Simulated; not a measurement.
Results of PBEsol (plane waves, PAW) for BiFeO₃ (P4mm, No. 99, 10 atoms in the cell; start mp-1069079; a measured phase of this formula has another space group).

Run with plane-wave cutoff 520 eV, 6×6×8 k mesh (along the axes of the cell as run), Fermi–Dirac smearing 0.01 eV, antiferromagnetic order (neighbouring Fe moments opposite in the ab plane, parallel along c), scalar-relativistic PAW data made under PBE.

Cell (relaxed at this level):

Space group P4mm (No. 99); a = b = 3.678 Å, c = 4.767 Å, α = β = γ = 90.00°

| atom | site | symmetry | x | y | z |
|---|---|---|---|---|---|
| Fe | 1a | 4mm | 0.0000 | 0.0000 | 0.4748 |
| Bi | 1b | 4mm | 0.5000 | 0.5000 | 0.0408 |
| O | 1a | 4mm | 0.0000 | 0.0000 | 0.8595 |
| O | 2c | 2mm. | 0.0000 | 0.5000 | 0.3334 |
(The calculation used a cell of 10 atoms; values per cell refer to that cell.)

Question: Estimate the band gap that the calculation returns.

Answer: 
* **band gap**: 0.41 eV (on the SCF k mesh)

Note: the magnetic order was assumed, not searched for or taken from measurement; the relaxation could not lower the start's symmetry, so the cell can be a saddle point above a distorted one.

Spin–orbit coupling is not included; with these elements it can move the gap by several tenths of an eV or more.

The computed numbers hold no vibrational or temperature effects.

It cost around 19 core-minutes (rough) of CPU time.

A start named mp-… is a Materials Project structure, which need not be a measured phase.
